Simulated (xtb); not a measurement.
xtb 6.7.1, GFN2-xTB: Ti(OMe)3(OtBu) (C[O][Ti]([O]C)([O]C)[O]C(C)(C)C), 30 atoms. The geometry is a generated start, not checked to be a minimum at this level.

| Property | Result |
|---|---|
| run flags | --grad |
| method | GFN2-xTB |
| --acc | 1 (default) |
| --etemp (K) | 300 (default) |
| basis functions | 72 |
| valence electrons | 74 |

```xyz
30

Ti    -0.4103    -0.7659     0.1652
O     -2.0113    -0.9914     0.8048
C     -2.6500    -0.0760     1.6325
H     -2.5471     0.9506     1.2357
H     -3.7223    -0.3222     1.6953
H     -2.2254    -0.1114     2.6533
O     -0.1846    -1.9497    -1.0902
C     -1.1754    -2.3188    -1.9921
H     -1.3641    -1.5052    -2.7166
H     -0.8528    -3.2118    -2.5495
H     -2.1169    -2.5509    -1.4650
O      0.7269    -1.1099     1.4494
C      0.7438    -2.3724     2.0340
H      1.1119    -3.1261     1.3165
H      1.4161    -2.3634     2.9082
H     -0.2667    -2.6636     2.3708
O     -0.4369     0.8518    -0.4535
C      0.7644     1.5533    -0.5720
C      1.8490     0.6022    -1.1224
C      0.5632     2.7357    -1.5349
C      1.1776     2.0622     0.8220
H      2.7827     1.1361    -1.2951
H      1.5003     0.1722    -2.0649
H      2.0129    -0.2091    -0.4013
H      0.2789     2.3622    -2.5171
H      1.4748     3.3210    -1.6237
H     -0.2379     3.3715    -1.1670
H      1.2291     1.2051     1.5012
H      0.4274     2.7609     1.1907
H      2.1427     2.5630     0.7858
```

Charge 0 and multiplicity 1 are set for this test and not shown to be the ground state.

One run each on 1 thread. Values of broydamp tried: 0.02, 0.05, 0.1, 0.2, 0.4 (default), 0.6, 0.8, 1.

Problem. Predict the course of the SCC iterations along this series.

Solution. Fewest SCC iterations, within one of each other: 0.4 (default) with 12, 0.6 with 11, 0.8 with 12, 1 with 12. The count rises to 19 at 0.02. All converge to one solution.

```
broydamp       SCC iterations            end
-------------  --------------  -------------
0.02                       19  same solution
0.05                       16  same solution
0.1                        15  same solution
0.2                        14  same solution
0.4 (default)              12  same solution
0.6                        11  same solution
0.8                        12  same solution
1                          12  same solution
```
